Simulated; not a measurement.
Cell and atoms of molten Si24Al6Y6O48N12: The frame is taken from the liquid, at a set temperature of 3100 K (mean kinetic temperature of the stretch 3221 K), run with the CHGNet potential and a short-range wall. O and N atoms were pushed apart under 1.9 Å during the dynamics, to hinder bonds among them. The volume is set by the preparation, not predicted. It is a model cell: composition and starting density were chosen by hand, and all elements were melted together. The stretch lasted under a few ps.

```xyz
96
Lattice="10.6157 0.0000 0.0000 0.0000 10.6157 0.0000 0.0000 0.0000 10.6157" Properties=species:S:1:pos:R:3 pbc="T T T"
Si     7.3005     1.0837     9.3491
Si     0.5240     1.6429     1.1735
Si     8.0819     4.3892     4.3997
Si     3.6693     6.5893     0.9050
Si     3.8503     9.6510     1.3730
Si     1.3127    10.4741     3.0280
Si     7.2969     3.1154     6.9008
Si     8.3075     1.6579     0.9182
Si     0.4626     8.3132     9.6728
Si     9.0502     9.0227     3.8617
Si     4.3635     8.1038     5.0606
Si     2.1060     6.2469     9.4307
Si     4.3571     4.2389     9.8234
Si     1.4521     0.4826     6.3869
Si     6.8110     9.3438     7.5283
Si     8.7240     4.1224     1.9743
Si     2.4935     2.8989     3.9046
Si     1.5674     6.6664     3.5814
Si     4.5293     1.4359     0.0728
Si     8.7689     7.8821     9.0095
Si     5.0549     3.8690     4.8643
Si     0.1437     4.0681    10.1212
Si     6.3129     0.4063     2.4625
Si     3.4469     0.2110     4.4233
Al     5.8849    10.2121     5.0045
Al     7.5255     7.6640     5.2950
Al     9.1767     6.5064     3.4992
Al     2.0235     0.6523     9.8416
Al    10.6142     7.5537     6.2210
Al    10.0689     1.4440     8.8972
Y      6.5264     5.7762     8.2955
Y      3.5412     9.1029     8.0042
Y     10.6050     3.8779     6.1177
Y      3.6622     5.6558     6.5808
Y      5.4453     4.4200     2.0744
Y      7.4981     8.1975     1.1306
O      5.9861     8.1666     4.4174
O      1.5858     4.1100     4.4302
O      9.5310     4.3012     0.5969
O      5.1522     6.3985     2.0144
O      0.5894     1.7331     6.8844
O      1.2097     9.6744     9.2440
O     10.1169    10.4716     3.2588
O      8.3700     3.1146     5.6766
O      7.8219     0.2727     1.4899
O      4.4031     4.9572     8.3706
O      3.7466     3.4492     5.6916
O      6.4366    10.5008     6.5368
O     10.3230     5.9421     6.5343
O      2.7459     6.9434     8.1033
O      0.8937     5.1994     9.2716
O      1.1096     0.0441     1.2179
O      1.1735     7.4554     4.9824
O      1.4060     1.9830     2.6534
O      3.7009     3.4973     3.1704
O      0.1770     6.6676     2.7984
O      3.6592     2.5549    10.1229
O      5.4690     9.5272     8.5679
O      7.4904    10.5032     3.6544
O      5.1643     0.6346     3.9219
O      5.8956     1.2491     9.7247
O      3.5867     8.1540     0.5869
O      5.7116     9.5293     1.6004
O      2.4309     6.5274     2.0212
O      7.4100     7.1671     9.7194
O      4.6207     7.5424     6.5504
O      7.8350     5.5203     2.2276
O      0.7453     9.7414     6.2829
O      8.1073     9.5843     8.6937
O      3.2796     7.0838     4.4112
O      7.9836     1.7507     8.1790
O     10.2226     3.2780     8.7720
O      5.5256     5.3294     5.6977
O      2.4550     0.4020     7.7403
O      7.2198     7.8495     7.1878
O      1.3944     7.2513    10.3793
O      5.9942     4.3851    10.0385
O      7.9279     5.8517     5.3061
O      5.1071     1.4477     1.6886
O      9.6983     8.3364    10.5811
O      5.8606     3.0140     6.6647
O      9.6435     1.9581     1.8236
O      8.0168     4.3477     7.8228
O      7.5122     2.9465     1.3993
N      3.5981     0.1209    10.5122
N      3.2285     5.2586    10.4808
N      8.8463     0.9320    10.0992
N      3.2782    10.0053     2.8819
N      8.5502     7.9787     2.9389
N      4.1603     9.7500     5.3379
N      1.1681     2.3735    10.3652
N      9.2850     7.9297     5.1895
N      9.7237     4.2714     3.2404
N      6.6252     3.5792     3.9324
N      2.1143     1.3019     4.8208
N     10.1828     7.7969     8.2069
```

These are PBE, scalar-relativistic without spin-orbit coupling (plane waves to 420 eV, PAW) values and carry that method's errors. Sampling: the zone centre alone; Fermi-Dirac width 0.1 eV; no spin polarisation.

Q: What static pressure (without the ions' kinetic part) does the frame have on this sampling and cutoff?

A: 4.92 GPa

Q: Give the DFT forces beside those of the CHGNet potential, and the mean absolute difference of the components.

A: 
```json
[
 {"atom": "Si1", "Fx": "6.10", "Fy": "-3.70", "Fz": "-1.04", "Fx CHGNet": "6.26", "Fy CHGNet": "-4.21", "Fz CHGNet": "-0.52"},
 {"atom": "Si2", "Fx": "1.26", "Fy": "0.61", "Fz": "3.51", "Fx CHGNet": "1.52", "Fy CHGNet": "0.67", "Fz CHGNet": "3.29"},
 {"atom": "Si3", "Fx": "-0.75", "Fy": "-1.42", "Fz": "1.31", "Fx CHGNet": "-0.21", "Fy CHGNet": "-1.58", "Fz CHGNet": "1.80"},
 {"atom": "Si4", "Fx": "0.19", "Fy": "-0.86", "Fz": "7.09", "Fx CHGNet": "0.34", "Fy CHGNet": "-0.72", "Fz CHGNet": "6.35"},
 {"atom": "Si5", "Fx": "2.77", "Fy": "-1.10", "Fz": "-3.85", "Fx CHGNet": "2.18", "Fy CHGNet": "-0.74", "Fz CHGNet": "-3.01"},
 {"atom": "Si6", "Fx": "-1.99", "Fy": "2.77", "Fz": "-2.20", "Fx CHGNet": "-1.11", "Fy CHGNet": "2.09", "Fz CHGNet": "-1.89"},
 {"atom": "Si7", "Fx": "7.82", "Fy": "0.96", "Fz": "4.22", "Fx CHGNet": "7.88", "Fy CHGNet": "0.75", "Fz CHGNet": "4.13"},
 {"atom": "Si8", "Fx": "3.76", "Fy": "-1.15", "Fz": "0.66", "Fx CHGNet": "3.17", "Fy CHGNet": "-1.52", "Fz CHGNet": "0.78"},
 {"atom": "Si9", "Fx": "-3.26", "Fy": "1.28", "Fz": "-1.79", "Fx CHGNet": "-1.76", "Fy CHGNet": "1.71", "Fz CHGNet": "-1.50"},
 {"atom": "Si10", "Fx": "4.50", "Fy": "9.39", "Fz": "3.96", "Fx CHGNet": "4.00", "Fy CHGNet": "9.67", "Fz CHGNet": "3.51"},
 {"atom": "Si11", "Fx": "0.56", "Fy": "-2.19", "Fz": "-1.04", "Fx CHGNet": "0.45", "Fy CHGNet": "-1.53", "Fz CHGNet": "-0.99"},
 {"atom": "Si12", "Fx": "1.21", "Fy": "-2.70", "Fz": "-1.29", "Fx CHGNet": "1.58", "Fy CHGNet": "-2.45", "Fz CHGNet": "-1.28"},
 {"atom": "Si13", "Fx": "1.80", "Fy": "-1.51", "Fz": "-2.60", "Fx CHGNet": "1.61", "Fy CHGNet": "-2.02", "Fz CHGNet": "-1.86"},
 {"atom": "Si14", "Fx": "0.73", "Fy": "1.95", "Fz": "2.10", "Fx CHGNet": "0.50", "Fy CHGNet": "1.85", "Fz CHGNet": "1.72"},
 {"atom": "Si15", "Fx": "-1.30", "Fy": "1.31", "Fz": "6.01", "Fx CHGNet": "-1.17", "Fy CHGNet": "1.83", "Fz CHGNet": "6.17"},
 {"atom": "Si16", "Fx": "-1.63", "Fy": "0.70", "Fz": "-1.32", "Fx CHGNet": "-1.10", "Fy CHGNet": "0.09", "Fz CHGNet": "-1.99"},
 {"atom": "Si17", "Fx": "-4.88", "Fy": "-0.60", "Fz": "2.27", "Fx CHGNet": "-4.82", "Fy CHGNet": "-1.24", "Fz CHGNet": "2.01"},
 {"atom": "Si18", "Fx": "2.74", "Fy": "1.21", "Fz": "-0.84", "Fx CHGNet": "3.21", "Fy CHGNet": "0.28", "Fz CHGNet": "-0.97"},
 {"atom": "Si19", "Fx": "4.41", "Fy": "-2.62", "Fz": "2.41", "Fx CHGNet": "4.77", "Fy CHGNet": "-2.61", "Fz CHGNet": "2.26"},
 {"atom": "Si20", "Fx": "-1.16", "Fy": "3.32", "Fz": "1.54", "Fx CHGNet": "-1.81", "Fy CHGNet": "3.12", "Fz CHGNet": "1.55"},
 {"atom": "Si21", "Fx": "4.88", "Fy": "0.31", "Fz": "3.27", "Fx CHGNet": "4.10", "Fy CHGNet": "0.46", "Fz CHGNet": "2.68"},
 {"atom": "Si22", "Fx": "-1.65", "Fy": "-3.59", "Fz": "-2.71", "Fx CHGNet": "-1.36", "Fy CHGNet": "-3.07", "Fz CHGNet": "-1.95"},
 {"atom": "Si23", "Fx": "0.21", "Fy": "-1.86", "Fz": "0.12", "Fx CHGNet": "0.12", "Fy CHGNet": "-1.91", "Fz CHGNet": "-0.51"},
 {"atom": "Si24", "Fx": "1.25", "Fy": "1.53", "Fz": "-3.46", "Fx CHGNet": "0.83", "Fy CHGNet": "1.83", "Fz CHGNet": "-3.44"},
 {"atom": "Al25", "Fx": "3.21", "Fy": "-1.49", "Fz": "-1.34", "Fx CHGNet": "3.11", "Fy CHGNet": "-1.43", "Fz CHGNet": "-1.24"},
 {"atom": "Al26", "Fx": "-1.93", "Fy": "-3.30", "Fz": "1.27", "Fx CHGNet": "-1.63", "Fy CHGNet": "-2.58", "Fz CHGNet": "1.34"},
 {"atom": "Al27", "Fx": "1.93", "Fy": "-3.62", "Fz": "0.01", "Fx CHGNet": "1.89", "Fy CHGNet": "-3.75", "Fz CHGNet": "0.24"},
 {"atom": "Al28", "Fx": "-0.50", "Fy": "-0.82", "Fz": "-1.76", "Fx CHGNet": "-1.14", "Fy CHGNet": "-0.76", "Fz CHGNet": "-1.67"},
 {"atom": "Al29", "Fx": "1.26", "Fy": "1.96", "Fz": "3.11", "Fx CHGNet": "1.42", "Fy CHGNet": "2.13", "Fz CHGNet": "2.65"},
 {"atom": "Al30", "Fx": "0.17", "Fy": "3.99", "Fz": "-2.63", "Fx CHGNet": "0.32", "Fy CHGNet": "2.74", "Fz CHGNet": "-2.40"},
 {"atom": "Y31", "Fx": "0.54", "Fy": "-1.57", "Fz": "-1.23", "Fx CHGNet": "0.11", "Fy CHGNet": "-0.99", "Fz CHGNet": "-1.16"},
 {"atom": "Y32", "Fx": "-0.26", "Fy": "0.45", "Fz": "-0.60", "Fx CHGNet": "-0.59", "Fy CHGNet": "0.39", "Fz CHGNet": "-0.41"},
 {"atom": "Y33", "Fx": "-0.65", "Fy": "0.61", "Fz": "0.31", "Fx CHGNet": "-0.41", "Fy CHGNet": "0.51", "Fz CHGNet": "0.38"},
 {"atom": "Y34", "Fx": "-2.41", "Fy": "-1.14", "Fz": "-2.62", "Fx CHGNet": "-2.37", "Fy CHGNet": "-1.48", "Fz CHGNet": "-2.23"},
 {"atom": "Y35", "Fx": "2.71", "Fy": "-1.98", "Fz": "-0.24", "Fx CHGNet": "2.11", "Fy CHGNet": "-1.88", "Fz CHGNet": "-0.34"},
 {"atom": "Y36", "Fx": "-0.40", "Fy": "-0.22", "Fz": "-0.17", "Fx CHGNet": "-0.63", "Fy CHGNet": "0.41", "Fz CHGNet": "-0.23"},
 {"atom": "O37", "Fx": "-0.09", "Fy": "1.28", "Fz": "1.30", "Fx CHGNet": "-0.02", "Fy CHGNet": "0.82", "Fz CHGNet": "1.14"},
 {"atom": "O38", "Fx": "-1.27", "Fy": "0.94", "Fz": "1.15", "Fx CHGNet": "-1.15", "Fy CHGNet": "0.84", "Fz CHGNet": "1.10"},
 {"atom": "O39", "Fx": "3.10", "Fy": "0.64", "Fz": "-3.08", "Fx CHGNet": "2.58", "Fy CHGNet": "0.51", "Fz CHGNet": "-2.86"},
 {"atom": "O40", "Fx": "-2.32", "Fy": "1.38", "Fz": "-3.41", "Fx CHGNet": "-2.38", "Fy CHGNet": "1.11", "Fz CHGNet": "-3.33"},
 {"atom": "O41", "Fx": "-2.75", "Fy": "1.33", "Fz": "1.35", "Fx CHGNet": "-2.59", "Fy CHGNet": "1.80", "Fz CHGNet": "0.83"},
 {"atom": "O42", "Fx": "0.33", "Fy": "1.08", "Fz": "1.41", "Fx CHGNet": "0.36", "Fy CHGNet": "0.45", "Fz CHGNet": "1.53"},
 {"atom": "O43", "Fx": "2.35", "Fy": "-3.17", "Fz": "1.60", "Fx CHGNet": "1.48", "Fy CHGNet": "-3.23", "Fz CHGNet": "1.96"},
 {"atom": "O44", "Fx": "2.01", "Fy": "0.79", "Fz": "-1.64", "Fx CHGNet": "2.02", "Fy CHGNet": "0.64", "Fz CHGNet": "-1.61"},
 {"atom": "O45", "Fx": "-4.52", "Fy": "-0.82", "Fz": "0.45", "Fx CHGNet": "-4.36", "Fy CHGNet": "-0.99", "Fz CHGNet": "0.43"},
 {"atom": "O46", "Fx": "-0.01", "Fy": "-1.18", "Fz": "-0.57", "Fx CHGNet": "0.18", "Fy CHGNet": "-1.21", "Fz CHGNet": "-0.78"},
 {"atom": "O47", "Fx": "-1.73", "Fy": "-0.56", "Fz": "-1.44", "Fx CHGNet": "-1.60", "Fy CHGNet": "-0.53", "Fz CHGNet": "-1.54"},
 {"atom": "O48", "Fx": "2.26", "Fy": "0.62", "Fz": "-0.14", "Fx CHGNet": "1.91", "Fy CHGNet": "0.90", "Fz CHGNet": "-0.45"},
 {"atom": "O49", "Fx": "1.07", "Fy": "-4.47", "Fz": "-0.34", "Fx CHGNet": "0.91", "Fy CHGNet": "-4.02", "Fz CHGNet": "0.11"},
 {"atom": "O50", "Fx": "-1.57", "Fy": "0.22", "Fz": "2.03", "Fx CHGNet": "-1.66", "Fy CHGNet": "0.24", "Fz CHGNet": "2.10"},
 {"atom": "O51", "Fx": "0.36", "Fy": "-0.34", "Fz": "-0.02", "Fx CHGNet": "0.54", "Fy CHGNet": "-0.17", "Fz CHGNet": "0.03"},
 {"atom": "O52", "Fx": "-0.73", "Fy": "0.22", "Fz": "0.35", "Fx CHGNet": "-0.66", "Fy CHGNet": "0.62", "Fz CHGNet": "-0.21"},
 {"atom": "O53", "Fx": "0.74", "Fy": "-0.64", "Fz": "-1.25", "Fx CHGNet": "1.15", "Fy CHGNet": "-0.58", "Fz CHGNet": "-1.26"},
 {"atom": "O54", "Fx": "0.83", "Fy": "-0.50", "Fz": "-0.38", "Fx CHGNet": "0.81", "Fy CHGNet": "-0.84", "Fz CHGNet": "-0.43"},
 {"atom": "O55", "Fx": "4.37", "Fy": "0.94", "Fz": "-2.05", "Fx CHGNet": "4.29", "Fy CHGNet": "1.03", "Fz CHGNet": "-1.57"},
 {"atom": "O56", "Fx": "-0.47", "Fy": "-0.32", "Fz": "0.32", "Fx CHGNet": "-1.00", "Fy CHGNet": "-0.23", "Fz CHGNet": "0.20"},
 {"atom": "O57", "Fx": "0.50", "Fy": "6.63", "Fz": "-1.71", "Fx CHGNet": "0.39", "Fy CHGNet": "6.74", "Fz CHGNet": "-2.06"},
 {"atom": "O58", "Fx": "1.45", "Fy": "-1.27", "Fz": "-0.70", "Fx CHGNet": "1.42", "Fy CHGNet": "-1.37", "Fz CHGNet": "-0.89"},
 {"atom": "O59", "Fx": "-1.95", "Fy": "-1.17", "Fz": "2.74", "Fx CHGNet": "-1.94", "Fy CHGNet": "-1.30", "Fz CHGNet": "3.29"},
 {"atom": "O60", "Fx": "-0.43", "Fy": "3.06", "Fz": "-2.26", "Fx CHGNet": "-0.19", "Fy CHGNet": "3.23", "Fz CHGNet": "-2.36"},
 {"atom": "O61", "Fx": "-5.07", "Fy": "1.17", "Fz": "2.20", "Fx CHGNet": "-5.69", "Fy CHGNet": "1.45", "Fz CHGNet": "2.43"},
 {"atom": "O62", "Fx": "1.19", "Fy": "2.68", "Fz": "-0.55", "Fx CHGNet": "1.09", "Fy CHGNet": "2.60", "Fz CHGNet": "-0.69"},
 {"atom": "O63", "Fx": "-2.38", "Fy": "1.46", "Fz": "0.87", "Fx CHGNet": "-1.74", "Fy CHGNet": "1.09", "Fz CHGNet": "0.73"},
 {"atom": "O64", "Fx": "-0.10", "Fy": "-0.59", "Fz": "2.10", "Fx CHGNet": "-0.26", "Fy CHGNet": "-0.53", "Fz CHGNet": "2.35"},
 {"atom": "O65", "Fx": "1.72", "Fy": "0.13", "Fz": "-0.09", "Fx CHGNet": "2.12", "Fy CHGNet": "0.19", "Fz CHGNet": "-0.26"},
 {"atom": "O66", "Fx": "0.01", "Fy": "1.20", "Fz": "1.61", "Fx CHGNet": "0.17", "Fy CHGNet": "1.17", "Fz CHGNet": "1.38"},
 {"atom": "O67", "Fx": "-0.84", "Fy": "0.22", "Fz": "-0.66", "Fx CHGNet": "-0.70", "Fy CHGNet": "0.25", "Fz CHGNet": "-0.39"},
 {"atom": "O68", "Fx": "-0.49", "Fy": "-2.39", "Fz": "-1.15", "Fx CHGNet": "-0.75", "Fy CHGNet": "-2.75", "Fz CHGNet": "-1.32"},
 {"atom": "O69", "Fx": "-1.41", "Fy": "-0.54", "Fz": "-1.22", "Fx CHGNet": "-1.51", "Fy CHGNet": "-0.58", "Fz CHGNet": "-1.28"},
 {"atom": "O70", "Fx": "1.63", "Fy": "-0.48", "Fz": "-0.71", "Fx CHGNet": "1.20", "Fy CHGNet": "-0.29", "Fz CHGNet": "-0.55"},
 {"atom": "O71", "Fx": "0.02", "Fy": "3.18", "Fz": "-6.95", "Fx CHGNet": "-0.14", "Fy CHGNet": "3.67", "Fz CHGNet": "-7.25"},
 {"atom": "O72", "Fx": "-0.94", "Fy": "-0.75", "Fz": "-0.25", "Fx CHGNet": "-0.84", "Fy CHGNet": "-0.65", "Fz CHGNet": "-0.20"},
 {"atom": "O73", "Fx": "-1.11", "Fy": "-0.91", "Fz": "-1.38", "Fx CHGNet": "-0.58", "Fy CHGNet": "-0.80", "Fz CHGNet": "-1.44"},
 {"atom": "O74", "Fx": "1.63", "Fy": "0.68", "Fz": "0.35", "Fx CHGNet": "1.92", "Fy CHGNet": "0.86", "Fz CHGNet": "0.15"},
 {"atom": "O75", "Fx": "0.54", "Fy": "-1.99", "Fz": "-2.37", "Fx CHGNet": "0.54", "Fy CHGNet": "-2.07", "Fz CHGNet": "-2.46"},
 {"atom": "O76", "Fx": "0.30", "Fy": "1.48", "Fz": "1.79", "Fx CHGNet": "0.11", "Fy CHGNet": "1.43", "Fz CHGNet": "1.63"},
 {"atom": "O77", "Fx": "-1.87", "Fy": "-0.70", "Fz": "2.56", "Fx CHGNet": "-1.69", "Fy CHGNet": "-0.56", "Fz CHGNet": "2.40"},
 {"atom": "O78", "Fx": "0.61", "Fy": "-1.30", "Fz": "-3.36", "Fx CHGNet": "0.49", "Fy CHGNet": "-1.25", "Fz CHGNet": "-3.12"},
 {"atom": "O79", "Fx": "1.07", "Fy": "0.58", "Fz": "-1.85", "Fx CHGNet": "1.07", "Fy CHGNet": "0.72", "Fz CHGNet": "-1.86"},
 {"atom": "O80", "Fx": "-2.25", "Fy": "-0.10", "Fz": "-0.25", "Fx CHGNet": "-1.92", "Fy CHGNet": "-0.29", "Fz CHGNet": "-0.51"},
 {"atom": "O81", "Fx": "-5.06", "Fy": "-1.37", "Fz": "-1.11", "Fx CHGNet": "-5.43", "Fy CHGNet": "-1.18", "Fz CHGNet": "-1.27"},
 {"atom": "O82", "Fx": "1.99", "Fy": "0.06", "Fz": "-1.07", "Fx CHGNet": "1.84", "Fy CHGNet": "0.31", "Fz CHGNet": "-1.48"},
 {"atom": "O83", "Fx": "-2.44", "Fy": "-0.08", "Fz": "-0.54", "Fx CHGNet": "-1.92", "Fy CHGNet": "-0.25", "Fz CHGNet": "-0.64"},
 {"atom": "O84", "Fx": "-0.75", "Fy": "1.99", "Fz": "0.20", "Fx CHGNet": "-0.47", "Fy CHGNet": "2.29", "Fz CHGNet": "0.57"},
 {"atom": "N85", "Fx": "-0.46", "Fy": "-3.28", "Fz": "2.17", "Fx CHGNet": "-0.30", "Fy CHGNet": "-3.77", "Fz CHGNet": "2.37"},
 {"atom": "N86", "Fx": "-0.70", "Fy": "3.28", "Fz": "1.56", "Fx CHGNet": "-0.86", "Fy CHGNet": "3.22", "Fz CHGNet": "1.64"},
 {"atom": "N87", "Fx": "-0.40", "Fy": "0.65", "Fz": "2.00", "Fx CHGNet": "-0.15", "Fy CHGNet": "1.15", "Fz CHGNet": "1.76"},
 {"atom": "N88", "Fx": "-4.91", "Fy": "0.55", "Fz": "0.84", "Fx CHGNet": "-4.18", "Fy CHGNet": "0.40", "Fz CHGNet": "0.13"},
 {"atom": "N89", "Fx": "-5.12", "Fy": "-2.49", "Fz": "-7.65", "Fx CHGNet": "-4.57", "Fy CHGNet": "-2.49", "Fz CHGNet": "-6.28"},
 {"atom": "N90", "Fx": "-1.85", "Fy": "-2.67", "Fz": "4.22", "Fx CHGNet": "-2.05", "Fy CHGNet": "-2.91", "Fz CHGNet": "4.26"},
 {"atom": "N91", "Fx": "-1.76", "Fy": "-1.63", "Fz": "1.34", "Fx CHGNet": "-2.32", "Fy CHGNet": "-1.05", "Fz CHGNet": "1.73"},
 {"atom": "N92", "Fx": "-1.96", "Fy": "4.04", "Fz": "-1.61", "Fx CHGNet": "-2.09", "Fy CHGNet": "3.87", "Fz CHGNet": "-2.27"},
 {"atom": "N93", "Fx": "-2.20", "Fy": "0.25", "Fz": "6.19", "Fx CHGNet": "-2.73", "Fy CHGNet": "0.36", "Fz CHGNet": "5.57"},
 {"atom": "N94", "Fx": "-3.72", "Fy": "0.95", "Fz": "-0.68", "Fx CHGNet": "-3.01", "Fy CHGNet": "0.86", "Fz CHGNet": "-0.42"},
 {"atom": "N95", "Fx": "2.50", "Fy": "-2.90", "Fz": "-0.36", "Fx CHGNet": "2.44", "Fy CHGNet": "-2.45", "Fz CHGNet": "0.21"},
 {"atom": "N96", "Fx": "1.81", "Fy": "0.01", "Fz": "-0.34", "Fx CHGNet": "1.07", "Fy CHGNet": "-0.55", "Fz CHGNet": "-0.24"}
]
```
(forces in eV/Å)
Mean absolute difference 0.275 eV/Å against an r.m.s. DFT component of 2.31 eV/Å.
